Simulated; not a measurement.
Consider Nb₂O₅ (space group C2, No. 5; a cell from a computed database, its experimental status unchecked).

```yaml
crystal:
  lattice:
    - [2.98017, -2.54471, 0.00000]
    - [2.98017, 2.54471, 0.00000]
    - [-2.67249, 0.00000, 5.08261]
  atoms:
    - { symbol: Nb, position: [0.76620, 0.85137, 0.70741] }
    - { symbol: Nb, position: [0.14863, 0.23380, 0.29259] }
    - { symbol: O, position: [0.72294, 0.27706, 0.50000] }
    - { symbol: O, position: [0.21817, 0.63753, 0.65090] }
    - { symbol: O, position: [0.36247, 0.78183, 0.34910] }
    - { symbol: O, position: [0.11215, 0.24253, 0.95959] }
    - { symbol: O, position: [0.75747, 0.88785, 0.04041] }
```

Cartesian axes are those of the cell as printed.

One thing is altered: the cell is stretched by 4.46 % along z with no lateral relaxation, atoms relaxed at fixed cell.

Levels (PAW): PBEsol (420 eV, no spin-orbit coupling); r2SCAN (500 eV, no spin-orbit coupling); HSE06 (420 eV, without spin-orbit coupling).

At the geometry relaxed with PBEsol, these levels gave the following band gaps, in shuffled order: (a) 1.90 eV, (b) 2.26 eV, (c) 3.22 eV.

Task: Match each gap to its level.

Result: (a) PBEsol; (b) r2SCAN; (c) HSE06.

Single points use the geometry relaxed with PBEsol. HSE06 was sampled on its mesh, a few special points and the semilocal edge points, so its gap is an upper bound. The cells carry an imposed strain or load. Stability against distortions was not tested.
